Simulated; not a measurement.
System: SnS (Cmcm, No. 63, 4 atoms in the cell; start mp-559676; a measured phase of this formula has another space group). Method: r²SCAN+rVV10 (plane waves, PAW).

Run with plane-wave cutoff 560 eV, 10×10×8 k mesh (along the axes of the cell as run), Fermi–Dirac smearing 0.01 eV, scalar-relativistic PAW data made under PBE.

Cell (relaxed at this level):

Space group Cmcm (No. 63); a = 4.062 Å, b = 11.568 Å, c = 4.064 Å, α = 90.00°, β = 90.00°, γ = 90.00°

```
atom  site  symmetry       x       y       z
----  ----  --------  ------  ------  ------
Sn      4c       m2m  0.0000  0.1250  0.7500
S       4c       m2m  0.0000  0.6524  0.2500
```
(The calculation used a cell of 4 atoms; values per cell refer to that cell.)

What does this level give for the band gap, smallest direct gap on the k points sampled and direct gap at Γ?


- band gap = 0.32 eV
- smallest direct gap on the k points sampled = 1.15 eV
- direct gap at Γ = 4.44 eV

Spin–orbit coupling is not included.

Cost on a shared machine: very roughly 100 core-seconds.

A start named mp-… is a Materials Project structure, which need not be a measured phase.

The program is a quantum-chemistry and plane-wave code.
